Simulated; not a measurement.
## What pressure 3 GPa does to V2O3

Consider V₂O₃ in the corundum structure (space group R-3c, No. 167; a = 4.973 Å, c = 14.009 Å (hexagonal axes); ferromagnetic).

Now apply this change: cell and atoms relaxed at a pressure of 3 GPa.

Computed with Kohn–Sham DFT with the r2SCAN functional, run with PAW and 500 eV plane waves, no spin-orbit coupling. Settings: 11×11×11 k-points, 0.05 eV Fermi–Dirac smearing.

The volume per atom shrinks by 0.125 Å³ to 9.88 Å³ and the density goes up by 0.06 g/cm³, from 4.98 g/cm³ to 5.04 g/cm³. The c/a ratio rises by 0.002, from 2.817 to 2.819 and the enthalpy H = E + PV relative to the base's energy is +0.19 eV/atom. The band gap is still zero and the magnetic state stays ferromagnetic. The largest site moment hardly moves (1.54 μB against 1.53 μB).

Cost of the whole job for the changed cell (relaxation, final SCF and bands): very roughly 20 core-minutes.

The magnetic state is the one reached from the starting moments; the real material's order can differ, and small cells can't hold many antiferromagnetic ones. Load acts through the strain it causes; cell and atoms are relaxed under it. Whether these cells are dynamically stable was not tested. No Hubbard U is applied, and correlation can decide whether such a compound is a metal.
